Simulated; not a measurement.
Here is the system:

```
SnO2
1.0
    4.82641     0.00000     0.00000
    0.00000     4.76918     0.00000
    0.00000     0.00000     3.21200
Sn O
2 4
Direct
  0.00000   0.00000   0.00000
  0.50000   0.50000   0.50000
  0.30788   0.30505   0.00000
  0.80788   0.19495   0.50000
  0.19212   0.80505   0.50000
  0.69212   0.69495   0.00000
```

No spin polarisation.

Method: PBEsol (PAW, without spin-orbit coupling). k-mesh 7×7×10 (Γ-centred); smearing 0.05 eV (Fermi–Dirac).

Q: Predict the band gap.

A: 0.81 eV.

Q: What is the computed gap character?

A: Direct at Γ.

The cells carry an imposed strain or load. No phonon test of stability was made. The cell was made from SnO2 in the rutile structure (space group P4_2/mnm, No. 136) by this change: uniaxial strain ε_xx = +1.20 %.
